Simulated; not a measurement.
System: CsCl-type RuAl. Method: PBEsol (plane waves, PAW).

Total energies, extrapolated to zero smearing (they compare only within this program, potentials and cutoff):

```json
[
 {"system": "CsCl-type RuAl, relaxed", "energy (eV/atom)": "-3171.1551"},
 {"system": "fcc Al", "energy (eV/atom)": "-524.5471"},
 {"system": "hcp Ru", "energy (eV/atom)": "-5816.5042"}
]
```

### Question
Work out the formation enthalpy per atom.

### Answer
ΔH_f ≈ ΔE = -3171.1551 − [1 × (-524.5471) + 1 × (-5816.5042)]/2 = -0.629 eV/atom (0 K, no vibrations). The reference value is -0.644 ± 0.02 eV/atom (measured, 298 K, copied from a table, unchecked, no zero-point or thermal correction; as tabulated in Wang et al. (2021), doi:10.1038/s41598-021-94550-5), a difference of +0.015 eV/atom.

The PAW data were made under PBE.
